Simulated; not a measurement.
Band offset of AlP/GaP (001) on AlP by the potential line-up, from a (001) superlattice of 6 double layers of AlP and 6 of GaP (both in the zinc blende type), in-plane lattice that of AlP; the cell holds Al6P12Ga6. Offsets are the edge of GaP less that of AlP.

Values marked by level come from PBE (plane waves to 420 eV, PAW); HSE06 (plane waves to 420 eV, PAW). Geometries and values that name no level are of the first. No spin–orbit coupling; PBE gaps are too small against experiment. Its k-point mesh 6×6×1, Fermi–Dirac width 0.01 eV. HSE06 ran on meshes of its own (5×5×4); its edges and gaps are taken over the mesh and over extra points off it, mostly where PBE has its edges.

```
quantity (eV)                                          AlP    GaP
---------------------------------------------------  -----  -----
valence edge over the bulk's mean potential (HSE06)  2.187  2.930
conduction edge over the same (HSE06)                4.504  5.255
```

In the superlattice the mean electrostatic potential energy in GaP lies -0.211 eV against that in AlP (PBE).

Work out the offsets and the type of alignment.

Valence: 2.930 − (2.187) + (-0.211) = +0.53 eV. Conduction: 5.255 − (4.504) + (-0.211) = +0.54 eV. The junction is type II (staggered).
